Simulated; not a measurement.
A computed series for SnSe2: response to strain

Base system: SnSe$_{2}$ in the CdI2 type structure (space group P-3m1, No. 164; a = 3.826 Å, c = 6.231 Å; layered, stacked along the Cartesian z axis). Axes: x lies along a and z along c of the hexagonal cell.

Strains are applied to the cell and any free atomic positions relax; under biaxial strain the out-of-plane vector relaxes too; under stress the whole cell relaxes.

Computed with r2SCAN+rVV10 (PAW, scalar-relativistic without spin-orbit coupling).

```json
[
 {"variant": "base", "shortest interatomic distance": "271.3 pm", "gap character": "indirect, K–Γ (71 % along) → k = (0, -1/2, 1/3) in the run's primitive reciprocal basis", "band gap": "0.94 eV"},
 {"variant": "biaxial strain +0.13 %, plane normal [001], relaxed out of plane", "shortest interatomic distance": "271.5 pm", "gap character": "indirect, K–Γ (71 % along) → k = (0, -1/2, 1/3) in the run's primitive reciprocal basis", "band gap": "0.93 eV"},
 {"variant": "biaxial strain +1.53 %, plane normal [001], relaxed out of plane", "shortest interatomic distance": "273.0 pm", "gap character": "indirect, K–Γ (79 % along) → k = (0, 0.400, -1/3) in the run's primitive reciprocal basis", "band gap": "0.82 eV"},
 {"variant": "biaxial strain +3.73 %, plane normal [001], relaxed out of plane", "shortest interatomic distance": "275.4 pm", "gap character": "indirect, K–Γ (86 % along) → Γ", "band gap": "0.51 eV"},
 {"variant": "isotropic strain +5.02 %", "shortest interatomic distance": "277.4 pm", "gap character": "(withheld)", "band gap": "(withheld)"},
 {"variant": "uniaxial strain ε_xx = +2.95 %", "shortest interatomic distance": "270.6 pm", "gap character": "indirect, Γ–C (21 % along) → k = (0, -1/2, 1/3) in the run's primitive reciprocal basis", "band gap": "0.75 eV"},
 {"variant": "uniaxial stress, 0.5 GPa compression along z", "shortest interatomic distance": "271.4 pm", "gap character": "indirect, K–Γ (79 % along) → k = (0, 0.400, 1/3) in the run's primitive reciprocal basis", "band gap": "0.85 eV"},
 {"variant": "uniaxial stress, 2 GPa compression along x", "shortest interatomic distance": "269.8 pm", "gap character": "indirect, Γ–M₂ (29 % along) → k = (-1/2, 0, 1/3) in the run's primitive reciprocal basis", "band gap": "0.80 eV"},
 {"variant": "tensor shear ε_xy = +1.12 %", "shortest interatomic distance": "269.8 pm", "gap character": "indirect, Γ–V₂ (29 % along) → k = (-1/2, -1/2, 1/3) in the run's primitive reciprocal basis", "band gap": "0.82 eV"},
 {"variant": "uniaxial stress, 0.5 GPa compression along x", "shortest interatomic distance": "270.9 pm", "gap character": "indirect, Γ–M₂ (29 % along) → k = (-1/2, 0, 1/3) in the run's primitive reciprocal basis", "band gap": "0.92 eV"}
]
```

### Question
Complete the table.

### Answer

- isotropic strain +5.02 %, gap character: direct at Γ
- isotropic strain +5.02 %, band gap: 0.84 eV

Stability under load was not tested beyond the relaxation. k-point labels follow each cell's own Brillouin zone.
